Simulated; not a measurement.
An input for beta tin (1 0 0) on beta Ga2O3 (1 0 0) (film strained to the substrate, started from cuts of the bulks and a machine-learned relaxation; slabs O20Ga12 and Sn8, which can lie off the formulas):

Input:
```yaml
crystal:
  lattice:
    - [5.877265, 0.0, -0.011677461]
    - [0.0, 3.083421, -0.009566104]
    - [-1.531734393, -1.125293119, 31.267982877]
  atoms:
    - { symbol: O, position: [0.522733194, -0.023170569, 0.03023991] }
    - { symbol: O, position: [0.805689616, 0.559881763, 0.229601253] }
    - { symbol: Ga, position: [0.029728293, 0.495013081, 0.074809284] }
    - { symbol: Ga, position: [0.302334306, 0.044885013, 0.191595568] }
    - { symbol: Ga, position: [0.522043605, 0.003330184, 0.092677657] }
    - { symbol: Ga, position: [0.805635579, 0.53498904, 0.167496714] }
    - { symbol: O, position: [0.318339487, 0.505324009, 0.098331097] }
    - { symbol: O, position: [0.016704541, 0.03323744, 0.16284501] }
    - { symbol: O, position: [0.756423875, 0.507127094, 0.101102773] }
    - { symbol: O, position: [0.570507492, 0.031676212, 0.160601032] }
    - { symbol: O, position: [0.31554028, 0.558149343, 0.224892599] }
    - { symbol: O, position: [0.014983902, -0.019331957, 0.039498779] }
    - { symbol: Ga, position: [0.82011621, 0.073244778, 0.263205731] }
    - { symbol: Ga, position: [0.097913527, 0.624741896, 0.384369506] }
    - { symbol: Ga, position: [0.31241788, 0.583436387, 0.287924547] }
    - { symbol: Ga, position: [0.605866751, 0.115910756, 0.359740031] }
    - { symbol: O, position: [0.106365095, 0.084453316, 0.290630165] }
    - { symbol: O, position: [0.811825235, 0.614691423, 0.356962653] }
    - { symbol: O, position: [0.552929454, 0.087216193, 0.293941336] }
    - { symbol: O, position: [0.365437234, 0.611543364, 0.353753622] }
    - { symbol: O, position: [0.113250165, 0.137814901, 0.417956818] }
    - { symbol: O, position: [0.404626732, 0.698707695, 0.617145028] }
    - { symbol: Ga, position: [0.620039178, 0.653398309, 0.456034419] }
    - { symbol: Ga, position: [0.893151677, 0.189976102, 0.572657957] }
    - { symbol: Ga, position: [0.116374337, 0.16089333, 0.480071617] }
    - { symbol: Ga, position: [0.401542011, 0.681813478, 0.554590977] }
    - { symbol: O, position: [0.905399393, 0.663215029, 0.484850557] }
    - { symbol: O, position: [0.605376275, 0.178264604, 0.548636579] }
    - { symbol: O, position: [0.351186833, 0.661275463, 0.486856516] }
    - { symbol: O, position: [0.166947607, 0.182418228, 0.54655344] }
    - { symbol: O, position: [0.907266262, 0.703617898, 0.608031844] }
    - { symbol: O, position: [0.605041265, 0.140102002, 0.422772352] }
    - { symbol: Sn, position: [0.69676992, 0.892359438, 0.773041148] }
    - { symbol: Sn, position: [0.197560115, 0.541484408, 0.773335637] }
    - { symbol: Sn, position: [0.177896644, 0.626931653, 0.669094121] }
    - { symbol: Sn, position: [0.670217667, -0.223273053, 0.666228613] }
    - { symbol: Sn, position: [0.759744198, 0.980744876, 0.979422943] }
    - { symbol: Sn, position: [0.264780025, 0.872131322, 0.979995295] }
    - { symbol: Sn, position: [0.224036015, 0.412872337, 0.8744376] }
    - { symbol: Sn, position: [0.723759644, 0.135783734, 0.874709173] }
basis:
  ecutwfc: 420
  ecutrho_ratio: 4
  xc_grid: 2
kpoints:
  mp_grid: { grid: [5, 8, 1] }
hamiltonian:
  xc: pbe
  dispersion: none
  pseudopotentials: { kind: paw }
scf:
  n_extra_bands: 49
  occupations: { method: fermi_dirac, width: 0.05 }
output:
  forces: true
  stress: true
  eigenstates:
    kpoints:
      - [0, 0, 0]
      - [0.5, 0, 0]
      - [0, 0.5, 0]
      - [0.5, 0.5, 0]
    e_range: [-3.5, 3.5]
    localisation: true
relax:
  f_tol: 0.04
  max_steps: 70
  cell: { fix: [a, b, gamma], stress_tol: 0.3 }
```

Level of theory: PBE (plane waves to 420 eV, PAW). Scalar-relativistic, without spin–orbit coupling; the runs are not spin-polarised. Its k-point mesh 5×8×1, Fermi–Dirac width 0.05 eV.

### Question
What does the end of the output print (band table and long remarks left out, numbers rounded to eight decimals)?

### Answer
```
SCF converged after 10 iterations
Free energy (F): -104946.123375 eV
Harris-Foulkes:  -104946.123375 eV  (|F-HF|=1.29e-8)
Internal energy: -104946.094125 eV  (E = F + TS)
E sigma→0 (E₀):  -104946.108750 eV
Entropy (-TS):   -0.029251 eV (-0.731 meV/atom)
Fermi energy:    10.059548 eV
--- Per-component energies (eV) ---
  E_band       = -1096.092626
  E_kinetic    = 6386.654544
  E_local      = -78637.716678  (includes V_loc(G=0)·N_el)
  E_nonlocal   = 5896.908939
  E_hartree    = 38627.323487
  E_xc         = -5342.395026
  E_vxc        = -3322.456755  (∫ρ·V_xc dr)
  E_paw        = -60226.910911  (= ΣΔE_a)
  E_vpaw       = -8674.146775  (= ΣTr[D̂ρ^β])
  E_aug_tail   = 0.047620  (compensation charges beyond the density's cutoff)
  E_ewald      = -11650.006098
  E_smearing   = -0.029251  (= −TS)
  E_closure    = 0.000000  (closes the sum)
  Σ components = -104946.123375   (vs F -104946.123375, Δ=0.00e0)
--- Forces (eV/Å), atoms counted from 1 ---
  atom   1  O      0.00484337     0.00251037     0.00226154
  atom   2  O      0.00113103    -0.00004790    -0.00038629
  atom   3  Ga    -0.00610677     0.00080116     0.00042708
  atom   4  Ga     0.00494482    -0.00211710    -0.00079707
  atom   5  Ga    -0.00323493     0.00177941    -0.00085666
  atom   6  Ga     0.00194643    -0.00137281    -0.00128770
  atom   7  O      0.00375537     0.00008886     0.00122778
  atom   8  O     -0.00202149    -0.00089727     0.00093385
  atom   9  O      0.00417688    -0.00390567     0.00062443
  atom  10  O     -0.00276544     0.00141894     0.00224168
  atom  11  O     -0.00119610     0.00001559     0.00267210
  atom  12  O     -0.00229046    -0.00092265    -0.00697339
  atom  13  Ga    -0.00436389     0.00045697     0.00057151
  atom  14  Ga     0.00298266    -0.00006841    -0.00223027
  atom  15  Ga    -0.00376874     0.00015381    -0.00147851
  atom  16  Ga     0.00152594    -0.00095182    -0.00096822
  atom  17  O      0.00128629    -0.00000287     0.00019135
  atom  18  O     -0.00052672     0.00014155     0.00048240
  atom  19  O      0.00330148    -0.00066553     0.00093174
  atom  20  O     -0.00299373     0.00074558     0.00048896
  atom  21  O     -0.00077576    -0.00016558     0.00103930
  atom  22  O      0.00151811    -0.00148617    -0.00926844
  atom  23  Ga    -0.00609546    -0.00065055     0.00030240
  atom  24  Ga    -0.00151848     0.00380776     0.00276400
  atom  25  Ga    -0.00265736    -0.00087558     0.00105348
  atom  26  Ga     0.00287336    -0.00032903     0.00018301
  atom  27  O      0.00075642     0.00048653    -0.00028251
  atom  28  O      0.00011577     0.00103218     0.00079525
  atom  29  O      0.00528945     0.00240856    -0.00148925
  atom  30  O     -0.00205591    -0.00070815    -0.00010143
  atom  31  O      0.01085097    -0.00367064     0.00532472
  atom  32  O      0.00024262     0.00113525    -0.00035986
  atom  33  Sn    -0.00818809    -0.00062140    -0.00793556
  atom  34  Sn     0.00673531     0.00010793     0.00620650
  atom  35  Sn    -0.00297282     0.00508074    -0.00267874
  atom  36  Sn    -0.00484731     0.00082588     0.00426603
  atom  37  Sn     0.01310155    -0.00253519     0.00607888
  atom  38  Sn    -0.01072413    -0.00402280    -0.00321473
  atom  39  Sn     0.00013970     0.00624018     0.00212144
  atom  40  Sn    -0.00241454    -0.00321945    -0.00279673
  max |Σ_I F_I| component: 8.41e-5 eV/Å
--- Stress (GPa, compression-positive) ---
        3.674593       0.185840      -0.007074
        0.185840       1.898164      -0.021468
       -0.007074      -0.021468      -0.082743
  P = ⅓ Tr σ = 1.8300 GPa (18.300 kbar)
--- Relaxed structure (17 steps of the walk, 16 accepted, 1 SCFs on fresh bases) ---
  F+E_penalty+E_count = -104946.12337525 eV   max|allowed force component| = 1.310e-2 eV/Å   (the final SCF, on the basis selected at the relaxed cell)
  cell:  # Å, volume = 563.1687 Å³
    - [5.87726889, 8.80027348e-6, -0.00951863]
    - [-1.08305504e-5, 3.08339652, -0.01557232]
    - [-1.52061521, -1.18675341, 31.08506184]
  atoms:
    - { symbol: O, position: [0.54119762, -0.03440620, 0.02758882] }
    - { symbol: O, position: [0.82894592, 0.55636253, 0.22835670] }
    - { symbol: Ga, position: [0.05146335, 0.48934723, 0.07165650] }
    - { symbol: Ga, position: [0.32630148, 0.03997173, 0.19050428] }
    - { symbol: Ga, position: [0.54264309, -0.00238687, 0.09056823] }
    - { symbol: Ga, position: [0.82880522, 0.52897459, 0.16538043] }
    - { symbol: O, position: [0.33838722, 0.50131580, 0.09700983] }
    - { symbol: O, position: [0.04046254, 0.02736068, 0.16174661] }
    - { symbol: O, position: [0.77921226, 0.49952052, 0.09942516] }
    - { symbol: O, position: [0.59279698, 0.02631071, 0.15874093] }
    - { symbol: O, position: [0.34281556, 0.55465679, 0.22424551] }
    - { symbol: O, position: [0.03734895, -0.02590554, 0.03638128] }
    - { symbol: Ga, position: [0.84570917, 0.07092183, 0.26180170] }
    - { symbol: Ga, position: [0.12682977, 0.62445226, 0.38532488] }
    - { symbol: Ga, position: [0.33825293, 0.58212559, 0.28759961] }
    - { symbol: Ga, position: [0.63429504, 0.11336193, 0.35955777] }
    - { symbol: O, position: [0.13116330, 0.08327257, 0.29019869] }
    - { symbol: O, position: [0.84128166, 0.61221872, 0.35702845] }
    - { symbol: O, position: [0.58057976, 0.08484497, 0.29387323] }
    - { symbol: O, position: [0.39201701, 0.61062389, 0.35334759] }
    - { symbol: O, position: [0.14322839, 0.13903436, 0.41881347] }
    - { symbol: O, position: [0.43040259, 0.72954597, 0.62053929] }
    - { symbol: Ga, position: [0.64620520, 0.65557964, 0.45670834] }
    - { symbol: Ga, position: [0.91982863, 0.20559480, 0.57493889] }
    - { symbol: Ga, position: [0.14426514, 0.16644009, 0.48170425] }
    - { symbol: Ga, position: [0.42831306, 0.69759180, 0.55693565] }
    - { symbol: O, position: [0.93178944, 0.66823437, 0.48569099] }
    - { symbol: O, position: [0.63148315, 0.19384183, 0.55036125] }
    - { symbol: O, position: [0.37930994, 0.66883307, 0.48840321] }
    - { symbol: O, position: [0.19351423, 0.19582458, 0.54782139] }
    - { symbol: O, position: [0.93395943, 0.72082538, 0.60985448] }
    - { symbol: O, position: [0.62988867, 0.14085656, 0.42298246] }
    - { symbol: Sn, position: [0.47340935, 0.80468076, 0.76584468] }
    - { symbol: Sn, position: [-0.02019763, 0.80838484, 0.79094197] }
    - { symbol: Sn, position: [0.19382801, 0.64832041, 0.67010309] }
    - { symbol: Sn, position: [0.69477876, -0.15021081, 0.67001528] }
    - { symbol: Sn, position: [0.77465328, 1.04302232, 0.97722137] }
    - { symbol: Sn, position: [0.28269040, 0.84164629, 0.97675277] }
    - { symbol: Sn, position: [0.00503091, 0.34213727, 0.87852748] }
    - { symbol: Sn, position: [0.50161173, -0.14624674, 0.86614540] }
```

Cost: around 2.1 core-hours (rough).
